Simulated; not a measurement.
Starting geometry of a relaxation of a model of amorphous Si10B20O50, as a machine-learned potential (CHGNet) left it. It is a model cell: composition and starting density were chosen by hand, and all elements were melted together.

```
B2O5Si
1.0
   10.40681     0.00000     0.00000
    0.00000    10.40681     0.00000
    0.00000     0.00000    10.40681
Si B O
10 20 50
Direct
  0.12709   0.73015   0.80444
  0.70453   0.05685   0.50913
  0.75890   0.11854   0.08042
  0.40282   0.24357   0.76516
  0.48837   0.26430   0.47613
  0.83403   0.72525   0.85097
  0.55056   0.53033   0.35337
  0.38653   0.77905   0.35628
  0.62706   0.93799   0.24896
  0.08423   0.30606   0.32976
  0.80183   0.86279   0.07522
  0.67824   0.45846   0.12398
  0.72355   0.67505   0.50767
  0.05390   0.31754   0.76650
  0.28501   0.15075   0.35306
  0.95168   0.11828   0.45712
  0.81985   0.37382   0.71435
  0.90172   0.54902   0.57209
  0.64740   0.52984   0.88886
  0.15078   0.98243   0.45878
  0.26070   0.60933   0.99428
  0.24742   0.80062   0.57812
  0.10286   0.42095   0.55414
  0.66128   0.23196   0.84351
  0.15460   0.93715   0.98285
  0.18771   0.15247   0.88385
  0.21167   0.78023   0.16367
  0.42488   0.49127   0.86633
  0.88617   0.34690   0.17336
  0.68336   0.85265   0.66382
  0.15193   0.87899   0.10120
  0.16878   0.61335   0.90017
  0.19011   0.20372   0.27756
  0.15075   0.88358   0.54501
  0.84322   0.98709   0.05753
  0.43475   0.63246   0.33320
  0.80556   0.44854   0.15680
  0.15600   0.40066   0.43440
  0.64938   0.75664   0.57888
  0.12207   0.33526   0.65314
  0.29688   0.13832   0.81187
  0.53890   0.53756   0.81435
  0.03329   0.02381   0.41794
  0.15068   0.87135   0.86880
  0.84596   0.22130   0.15963
  0.48625   0.88205   0.28835
  0.85331   0.66484   0.53420
  0.22408   0.72069   0.68102
  0.81539   0.45412   0.60955
  0.62350   0.18658   0.48186
  0.58483   0.46855   0.21428
  0.24149   0.66338   0.11238
  0.97290   0.71345   0.77926
  0.70852   0.83152   0.16457
  0.10600   0.25428   0.86821
  0.73357   0.18105   0.94022
  0.64092   0.45601   0.99794
  0.03081   0.52988   0.56944
  0.24584   0.80183   0.28966
  0.40279   0.20849   0.35700
  0.96762   0.24174   0.41568
  0.67596   0.60588   0.40790
  0.51224   0.41670   0.45318
  0.92977   0.35633   0.78379
  0.74502   0.83219   0.77812
  0.41226   0.24322   0.61035
  0.65101   0.97725   0.63344
  0.70553   0.96600   0.38119
  0.85279   0.76708   0.00069
  0.36372   0.38758   0.81517
  0.15804   0.06794   0.98018
  0.62960   0.07111   0.16059
  0.76006   0.58687   0.85099
  0.26401   0.04375   0.42799
  0.37607   0.55138   0.97306
  0.53482   0.19790   0.83577
  0.85312   0.09377   0.54046
  0.01105   0.37433   0.20988
  0.36181   0.79337   0.51144
  0.70800   0.31352   0.74959
```

Method: PBE, scalar-relativistic without spin-orbit coupling (plane waves to 420 eV, PAW). Sampling: the zone centre alone; Fermi-Dirac width 0.02 eV; no spin polarisation. The cell may change its volume and shape.

Neighbours within Si-Si 2.60 Å, Si-B 2.28 Å, Si-O 1.88 Å, B-B 1.97 Å, B-O 1.62 Å, O-O 1.58 Å count as bonded. Two cations that share two anions don't count as bonded, nor two that share one unless they lie closer than Si-Si 2.38 Å, Si-B 2.09 Å, B-B 1.80 Å.

**Question.** What does the relaxation do?

**Answer.** The energy falls by 15 meV/atom in 46 steps, and the largest force component goes from 0.30 to 0.012 eV/Å. The run converged. The volume changes by +8.3 %, to 1220.4 Å³ (the energy change holds a step of up to some meV/atom where a fresh plane-wave basis is taken at the new cell). Stress components of up to 0.0 GPa stay. Mean coordination at one set of cut-offs (metal atoms count anions alone where O, N, F or Cl are present): Si 4.00 to 4.00, B 3.00 to 3.00, O 2.00 to 2.00.

**Question.** How do the atoms move (Å, apart from the cell's own change and a common shift)?

**Answer.** 
| atom | dx | dy | dz |
|---|---|---|---|
| O51 | 1.07 | 0.40 | 0.56 |
| O61 | 0.14 | -0.93 | -0.79 |
| O43 | 0.05 | 0.17 | 1.19 |
| O57 | 0.02 | 0.83 | 0.55 |
| O38 | -0.81 | -0.30 | -0.35 |
| O62 | -0.25 | 0.26 | 0.62 |
| O40 | -0.54 | -0.28 | -0.32 |
| B23 | -0.55 | -0.26 | -0.31 |
| O55 | -0.51 | -0.31 | -0.28 |
| O42 | 0.35 | -0.44 | 0.34 |
| B14 | -0.47 | -0.29 | -0.24 |
| O37 | 0.23 | -0.15 | -0.54 |
| B12 | 0.43 | 0.36 | 0.18 |
| O64 | -0.42 | -0.31 | -0.15 |
| O59 | 0.46 | -0.09 | -0.25 |
| Si10 | -0.12 | -0.32 | -0.41 |
| O78 | 0.02 | -0.32 | -0.42 |
| O80 | -0.28 | -0.35 | -0.25 |
| O35 | -0.32 | 0.09 | -0.39 |
| O79 | -0.11 | -0.44 | -0.18 |
| O77 | -0.15 | 0.41 | -0.15 |
| O71 | -0.36 | -0.20 | -0.21 |
| B29 | 0.07 | -0.17 | -0.43 |
| O56 | -0.44 | 0.15 | 0.02 |
| O39 | 0.20 | 0.24 | 0.34 |
| B27 | 0.42 | 0.01 | -0.17 |
| O52 | 0.38 | 0.10 | -0.19 |
| B17 | -0.30 | -0.27 | -0.18 |
| O54 | 0.26 | 0.18 | 0.31 |
| O65 | 0.36 | 0.24 | 0.02 |
| B13 | -0.02 | 0.12 | 0.42 |
| B20 | 0.02 | 0.18 | 0.39 |
| O31 | 0.42 | 0.02 | -0.08 |
| O33 | 0.27 | 0.31 | -0.13 |
| Si7 | 0.33 | 0.16 | 0.21 |
| B26 | -0.38 | -0.07 | -0.15 |
| O45 | -0.03 | -0.09 | -0.40 |
| O36 | 0.37 | -0.03 | -0.15 |
| O46 | 0.26 | -0.03 | 0.29 |
| B19 | 0.11 | 0.21 | 0.31 |
| B24 | -0.34 | -0.15 | -0.08 |
| O58 | -0.25 | -0.17 | -0.22 |
| O41 | -0.29 | 0.25 | 0.03 |
| B30 | 0.25 | 0.21 | 0.18 |
| O74 | -0.21 | 0.31 | 0.04 |
| O76 | -0.31 | -0.17 | 0.05 |
| Si9 | 0.20 | 0.08 | 0.24 |
| O53 | 0.13 | 0.06 | 0.29 |
| B15 | 0.00 | 0.30 | 0.04 |
| O60 | -0.04 | 0.25 | 0.16 |
| Si8 | 0.21 | -0.18 | -0.08 |
| O49 | -0.21 | -0.17 | -0.11 |
| O47 | -0.09 | -0.09 | 0.26 |
| O73 | -0.03 | 0.28 | 0.03 |
| O75 | 0.08 | 0.09 | -0.26 |
| O67 | 0.15 | 0.14 | 0.15 |
| O44 | 0.24 | -0.10 | 0.00 |
| O68 | 0.08 | 0.17 | 0.16 |
| O34 | 0.23 | -0.06 | -0.05 |
| B18 | -0.19 | -0.14 | -0.04 |
| Si3 | -0.15 | 0.04 | -0.17 |
| Si6 | 0.09 | 0.17 | 0.12 |
| B28 | 0.18 | -0.12 | 0.05 |
| O69 | -0.17 | 0.12 | 0.07 |
| B21 | 0.16 | 0.05 | -0.11 |
| B22 | 0.02 | -0.18 | -0.08 |
| O50 | -0.19 | -0.05 | -0.01 |
| Si2 | -0.04 | 0.17 | 0.03 |
| O72 | 0.07 | 0.01 | 0.16 |
| B25 | 0.10 | -0.10 | -0.10 |
| O32 | 0.05 | 0.01 | 0.15 |
| B11 | -0.08 | 0.13 | -0.01 |
| O66 | -0.04 | 0.12 | 0.09 |
| Si1 | 0.08 | -0.01 | 0.12 |
| O63 | 0.14 | 0.00 | -0.04 |
| O70 | 0.13 | 0.01 | 0.05 |
| B16 | 0.02 | -0.10 | 0.09 |
| Si4 | -0.11 | 0.06 | 0.06 |
| O48 | -0.05 | -0.07 | 0.03 |
| Si5 | -0.02 | 0.07 | 0.05 |
